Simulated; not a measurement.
Take MoSi₂ (space group I4/mmm, No. 139; relaxed with 0.1 eV smearing) as the base.

```
CELL_PARAMETERS angstrom
     -1.60839     1.60839     3.93729
      1.60839    -1.60839     3.93729
      1.60839     1.60839    -3.93729
ATOMIC_POSITIONS crystal
  Si 0.66492 0.66492 0.00000
  Si 0.33508 0.33508 0.00000
  Mo 0.00000 0.00000 0.00000
```

Cartesian axes are those of the cell as printed.

The values are results of PBE (PAW; 420 eV plane waves; without spin-orbit coupling), not measurements.

The change: the cell is stretched by 2.50 % along x with no lateral relaxation, atoms relaxed at fixed cell.

Question: Predict the stress tensor and what it implies for the stiffness.

Answer: Stress of the strained cell less that of the base (GPa, compression positive):
```
   -9.1     0.0     0.0
    0.0    -2.5     0.0
    0.0     0.0    -2.0
```

Then −Δσ_ii/ε with ε = 0.0250 gives secant stiffness values (nonlinear terms included at this strain): C11 ≈ 363 GPa, C12 ≈ 102 GPa and C13 ≈ 80 GPa.

As a check, the harmonic strain energy −½ V₀ Δσ:ε is 9.6 meV/atom; the computed energy rise is 9.9 meV/atom.

Whether these cells are dynamically stable was not tested. The final runs are not spin-polarised.
